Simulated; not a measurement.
An unnamed-code run: BN with a change (uniaxial strain ε_zz = +0.50 %); PBEsol in the unnamed code (plane waves to 420 eV, PAW, scalar-relativistic without spin-orbit coupling).

Input:

Unnamed-code input:
```yaml
crystal:
  lattice:
    - [0, 1.8028392964, 1.8118534929]
    - [1.8028392964, 0, 1.8118534929]
    - [1.8028392964, 1.8028392964, 0]
  atoms:
    - { symbol: B, position: [0, 0, 0] }
    - { symbol: N, position: [0.25, 0.25, 0.25] }
basis: { ecutwfc: 420, ecutrho_ratio: 4, xc_grid: 2, fft_grid_basis: typed }
kpoints: { mp_grid: { grid: [16, 16, 16] } }
hamiltonian:
  xc: pbesol
  dispersion: none
  pseudopotentials: { kind: paw }
scf: { occupations: { method: fermi_dirac, width: 0.05 }, convergence: { dr2_threshold: 0.0000000002 } }
relax: { f_tol: 0.005, max_steps: 50 }
output: { forces: true, stress: true }
checkpoint: { write: state.ck, write_every: 1000 }
```

Output:

```
Relaxation: its limit of steps is 50 (relax.max_steps)
WARN dft: RAYON_NUM_THREADS=1 ignored (pool sized by the plan → 1); use --threads N
Pseudopotentials: kind: paw
Pseudopotential: B, paw, valence charge 3
Pseudopotential: N, paw, valence charge 5
Functional definition: PBEsol
Crystal: 2 atoms, lattice volume = 11.778 Å³
Basis set: ecut = 420 eV, 259 PW (Γ), exchange–correlation on 36×36×36 points (8 copies of the dense FFT grid, shifted against one another)
Bands: 8, of which v1, the nominal top of the filled ones, is band 4 counted from 1 (3 counted from 0)
Symmetry: 8 space group operations
Space group: I-4m2 (ITA 119), of the structure as read, at distance tolerance 2.3e-5 Å
k-points: 349 of 4096 (time reversal used)
PAW frozen core: B, regenerated for the run's functional, and the local potential with it
PAW frozen core: N, regenerated for the run's functional, and the local potential with it
Initial density: superposition of atomic densities (neutral atoms: chi_scale 0, normalization atom), corrected by the library's trained network
Initial wavefunctions: pseudopotential atomic-orbital guess
Eigensolver: davidson
Functional: x = pbesol(κ = 0.804, μ = 0.12345679012345678), c = pbesol(β = 0.046)
SCF iter   1: F=—  HF=-533.838175 eV  |F-HF|=—  |Δ(HF+E_count)|=         —  Δρ=9.00e-3  dr2=7.31e-3  ethr=1.77e-3  ⟨swp⟩=4.3  Hψ=17709  notcnv=0
all-band conjugate gradients solve this SCF's bands
preconditioner: auto → none
SCF iter   2: F=—  HF=-533.835960 eV  |F-HF|=—  |Δ(HF+E_count)|=   2.22e-3  Δρ=2.54e-3  dr2=5.86e-4  ethr=9.14e-5  ⟨swp⟩=2.3  Hψ=7116  notcnv=0
SCF iter   3: F=—  HF=-533.835788 eV  |F-HF|=—  |Δ(HF+E_count)|=   1.72e-4  Δρ=8.38e-4  dr2=5.94e-5  ethr=7.33e-6  ⟨swp⟩=2.0  Hψ=4069  notcnv=0
SCF iter   4: F=—  HF=-533.835776 eV  |F-HF|=—  |Δ(HF+E_count)|=   1.21e-5  Δρ=1.53e-4  dr2=1.50e-6  ethr=7.42e-7  ⟨swp⟩=2.0  Hψ=4188  notcnv=0
SCF iter   5: F=—  HF=-533.835777 eV  |F-HF|=—  |Δ(HF+E_count)|=   8.53e-7  Δρ=9.51e-6  dr2=3.90e-9  ethr=1.87e-8  ⟨swp⟩=2.0  Hψ=4174  notcnv=0
SCF iter   6: F=-533.835777 eV  HF=-533.835777 eV  |F-HF|=2.57e-11  |Δ(HF+E_count)|=   2.88e-9  Δρ=8.13e-7  dr2=1.66e-11  ethr=2.50e-12  ⟨swp⟩=4.4  Hψ=8559  notcnv=0
SCF 1 converged in 6 iterations: F = -533.835777 eV  dr2 = 1.66e-11
relax step   1: F+E_penalty+E_count = -533.83577699 eV  Δ(F+E_penalty+E_count) = +0.000e0 eV  max|allowed force component| = 2.463e-16 eV/Å  Δτ_max = 0.0000 Å  (6 SCF iters, accepted)
the relaxation is at rest under the 8 symmetry operations that the run kept from its start: a minimum is not shown …
SCF converged after 6 iterations
Free energy (F): -533.835777 eV
Harris-Foulkes:  -533.835777 eV  (|F-HF|=2.57e-11)
Internal energy: -533.835777 eV  (E = F + TS)
E sigma→0 (E₀):  -533.835777 eV
Fermi energy:    13.340037 eV
--- Per-component energies (eV) ---
  E_band       = 26.155087
  E_kinetic    = 185.125046
  E_local      = -174.107526  (includes V_loc(G=0)·N_el)
  E_nonlocal   = 56.723849
  E_hartree    = 48.360983
  E_xc         = -92.708145
  E_vxc        = -115.737847  (∫ρ·V_xc dr)
  E_paw        = -198.557403  (= ΣΔE_a)
  E_vpaw       = -22.570525  (= ΣTr[D̂ρ^β])
  E_aug_tail   = 0.000100  (compensation charges beyond the density's cutoff)
  E_ewald      = -358.715493
  E_core_change = 0.042810  (= ΣΔE_core)
  E_smearing   = -0.000000  (= −TS)
  E_closure    = -0.000000  (closes the sum)
  Σ components = -533.835777   (vs F -533.835777, Δ=0.00e0)
  [band-id]    e_kinetic+e_local+e_nonlocal+2·e_hartree+e_vxc+e_vpaw+e_augmentation_tail = 26.155065   (vs E_band 26.155087, Δ=-2.17e-5)
--- Forces (eV/Å), atoms counted from 1 ---
  atom   1  B      0.00000000     0.00000000     0.00000000
  atom   2  N     -0.00000000     0.00000000     0.00000000
  max |Σ_I F_I| component: 3.96e-16 eV/Å
--- Stress (GPa, compression-positive) ---
       -0.888726       0.000000       0.000000
       -0.000000      -0.888726       0.000000
       -0.000000       0.000000      -3.942627
  P = ⅓ Tr σ = -1.9067 GPa (-19.067 kbar)
  The stress holds the Pulay correction. Without it, at fixed plane waves, as pw.x and ABINIT print it: P = -2.9868 GPa
  The stress includes an estimate of the error left by incomplete SCF convergence (largest component 0.0001 GPa).
--- Band table ---
  band table: none
--- Relaxed structure (1 steps of the walk, 1 accepted, 0 SCFs on fresh bases) ---
  F+E_penalty+E_count = -533.83577699 eV   max|allowed force component| = 2.463e-16 eV/Å
  atoms:
    - { symbol: B, position: [0.0, 0.0, 0.0] }
    - { symbol: N, position: [0.25, 0.25, 0.25] }
```

No phonon test of stability was made. The cell was made from BN in the zinc blende structure (space group F-43m, No. 216) by this change: uniaxial strain ε_zz = +0.50 %.
